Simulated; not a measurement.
## KNbO3: isotropic strain +5.32 %

Base system: KNbO3 in the cubic perovskite structure (space group Pm-3m, No. 221; a = 3.9963 Å).

It is then changed as follows: the cell is scaled by 1.0532 in all directions; the atoms relax in the strained cell.

Computed with r2SCAN, no spin-orbit coupling, earlier PAW set. k-mesh 8×8×8 (Γ-centred); smearing 0.05 eV (Fermi–Dirac).

```csv
quantity,base,changed,shift
volume per atom,12.76 Å³,14.91 Å³,+2.15 Å³
space group,Pm-3m (No. 221),Pm-3m (No. 221),–
energy relative to the base (free energy F),0 meV/atom,+165 meV/atom,+165 meV/atom
band gap,1.95 eV,1.57 eV,-0.38 eV
gap character,"indirect, R → Γ","indirect, R → Γ",–
smallest direct gap,2.63 eV,2.24 eV,-0.396 eV
width of the top valence band,1.10 eV,0.97 eV,-0.13 eV
```

Whether these cells are dynamically stable was not tested. Many cubic perovskites are stable only at high temperature; tilts and polar distortions were not tested. This is not the structure that KNbO3 has at room temperature and ambient pressure.
